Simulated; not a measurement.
## ZrO2, response to strain

The parent structure is ZrO2 (space group Pca2_1, No. 29).

```xyz
12
Lattice="5.3238 0.0000 0.0000 0.0000 5.0981 0.0000 0.0000 0.0000 5.1281" Properties=species:S:1:pos:R:3 pbc="T T T"
Zr     0.1630     1.3549     1.2814
Zr     5.1608     3.7431     3.8455
Zr     2.8249     3.7431     1.2814
Zr     2.4989     1.3549     3.8455
O      1.9405     0.3318     0.5367
O      3.3833     4.7663     3.1007
O      4.6024     4.7663     0.5367
O      0.7214     0.3318     3.1007
O      1.2034     2.7255     0.0075
O      4.1204     2.3725     2.5715
O      3.8653     2.3725     0.0075
O      1.4585     2.7255     2.5715
```

Cartesian axes are those of the cell as printed.

Strains are applied to the cell and any free atomic positions relax; under biaxial strain the out-of-plane vector relaxes too.

Level of theory: PBE (plane waves to 420 eV, PAW, spin-orbit coupling left out).

Notes on the quantities. energy relative to the base: free energy F.

| case | smallest direct gap | band gap | gap character | energy relative to the base | largest internal atomic displacement |
|---|---|---|---|---|---|
| base | 3.99 eV | 3.86 eV | indirect, Γ → Y | 0 meV/atom | – |
| biaxial strain +0.76 %, plane normal [001], relaxed out of plane | 4.02 eV | 3.87 eV | indirect, Γ → k = (0.400, 0.200, 0.400) in the run's primitive reciprocal basis | +1.6 meV/atom | – |
| isotropic strain −2.92 % | – | 4.02 eV | direct at Y | +57 meV/atom | 0.181 Å |
| isotropic strain −0.45 % | 3.99 eV | 3.87 eV | indirect, Γ → Y | +1.3 meV/atom | 0.024 Å |
| isotropic strain +0.30 % | 4.00 eV | 3.85 eV | indirect, Γ → k = (0.200, 0.400, 0.400) in the run's primitive reciprocal basis | +0.5 meV/atom | 0.017 Å |
| isotropic strain +0.45 % | 4.00 eV | 3.85 eV | indirect, Γ → k = (0.200, 0.400, 0.400) in the run's primitive reciprocal basis | +1.2 meV/atom | 0.026 Å |
| tensor shear ε_xz = +1.39 % | 3.98 eV | 3.84 eV | indirect, Γ → k = (0.200, 0.400, -0.400) in the run's primitive reciprocal basis | +1.9 meV/atom | 0.016 Å |

Whether these cells are dynamically stable was not tested. This is not the structure that ZrO2 has at room temperature and ambient pressure. Labels are those of the standard path for the cell's own space group.

The program is an electronic-structure code.
